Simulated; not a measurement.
PbI2 (P-3m1), the program with r2SCAN+D4 with spin-orbit coupling, rigid bands: N_c = 1.07e19 cm⁻³ at 300 K and an electron conductivity mass of 0.286 mₑ along y (a = (4.59, 0.00, 0.00) Å; b = (-2.30, 3.98, 0.00) Å; c = (0.00, 0.00, 7.13) Å).

Problem. For 1e16 electrons per cm³ at 300 K, place the Fermi level, estimate the Seebeck coefficient of a parabolic band with constant τ, and give mobility and conductivity for τ = 50 fs.

Solution. The level lies k_BT ln(N_c/n) = 0.180 eV below the conduction-band minimum. S ≈ −(k_B/e)[ln(N_c/n) + 5/2] = -817 μV/K, against -806 μV/K from the full bands (mean over directions). μ = eτ/m = 307 cm²/(V·s) and σ = neμ = 0.493 S/cm. τ is assumed, not computed.

Band transport and this doping are assumed; polarons and phonon drag are left out. Geometry: cell and atoms relaxed with r2SCAN+D4.
